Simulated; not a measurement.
# A computed series for PbO2: response to strain

Consider PbO2 in the rutile structure (space group P4_2/mnm, No. 136; a = 5.082 Å, c = 3.444 Å).

Strains are applied to the cell and any free atomic positions relax.

The values are results of PBE (PAW; 420 eV plane waves; no SOC), not measurements.

Notes on the quantities. energy relative to the base: free energy F; pressure: mean of the normal stresses, compression positive.

```csv
variant,energy relative to the base,volume per atom,pressure
base,0 meV/atom,14.82 Å³,0.0 GPa
isotropic strain −3.00 %,+50 meV/atom,13.53 Å³,13.7 GPa
isotropic strain −2.40 %,+31 meV/atom,13.78 Å³,10.4 GPa
isotropic strain −1.80 %,+17 meV/atom,14.03 Å³,7.4 GPa
isotropic strain −1.20 %,+7.4 meV/atom,14.29 Å³,4.7 GPa
isotropic strain −0.60 %,+1.8 meV/atom,14.56 Å³,2.2 GPa
```

Whether these cells are dynamically stable was not tested. All final runs are without spin polarisation.
